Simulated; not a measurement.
Base system: GaCuSe2 in the chalcopyrite structure (space group I-42d, No. 122; a = 5.6720 Å, c = 11.2632 Å). Axes: x, y, z lie along a, b, c of the conventional cell.

Level of theory: PBE (PAW; 420 eV plane waves; scalar-relativistic without spin-orbit coupling), earlier PAW set.

Strains are applied to the cell and any free atomic positions relax; under biaxial strain the out-of-plane vector relaxes too.

One change was made to it. Results:

```csv
quantity,base,after
band gap,zero,0.27 eV
"pressure (mean of the normal stresses, compression positive)",0.0 GPa,4.8 GPa
```

Question: Which change produced these results?
A) isotropic strain −1.27 %
B) biaxial strain +0.67 %, plane normal [001], relaxed out of plane
C) tensor shear ε_yz = +2.88 %
D) isotropic strain −2.22 %

Answer: D, isotropic strain −2.22 %. For comparison, the band gap in the other runs: isotropic strain −1.27 % gives 0.14 eV; tensor shear ε_yz = +2.88 % gives zero; biaxial strain +0.67 %, plane normal [001], relaxed out of plane gives zero.

Whether these cells are dynamically stable was not tested. The final runs are not spin-polarised. Gaps under 0.05 eV, about the width of the smearing, are given as zero. The zero or small gap of GaCuSe2 can change with the level of theory.
